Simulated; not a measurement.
Cost and result by functional for the adsorption energy of F on monolayer 1H WS2, one in a 3x3 cell, started at the site 'top S', in the program (plane waves, PAW). Single points on the PBE structure, on one kind of machine; costs are rough ratios of the slab run's core time (references not counted) to the cheapest single point. r2SCAN's cost holds its higher cutoff (500 against 420 eV). Differences are taken against r2SCAN for comparison alone: no measured value is at hand, so the table doesn't rank accuracy. The points keep PBE's geometry, so the relaxation of a polaron and the settling of charge on one site are left out.

Slab: 28 atoms; k 2x2x1, smearing 0.01 eV, dipole-corrected; 1 atoms held, the rest relaxed; held to the part of the start's symmetry that mesh and held atoms allow; spin-polarised, ending with about 1.0 μB a cell; orders that need a larger cell were not tried, no spin-orbit, no U, no dispersion correction. At the end it is bonded to S. In PBE it is, or lies within 0.03 eV of, the lowest of the starts that converged. These notes are the PBE run's. RPBE: The program's check for a lower electronic state was not made. r2SCAN: The program's check for a lower electronic state was not made. Adsorption energies are against ½ F2(g). A negative adsorption energy means that the adsorbate is more stable on the surface than in its reference.

```csv
functional,relative cost,adsorption energy (eV),less r2SCAN (eV)
RPBE,1,-0.29,0.07
r2SCAN,2,-0.36,0.00
PBE (the relaxed run's value),–,-0.39,-0.03
```

The values span 0.10 eV, while the single points' costs differ by a factor of roughly 2. Differences are of unrounded values.

The program is a code for electronic structure.
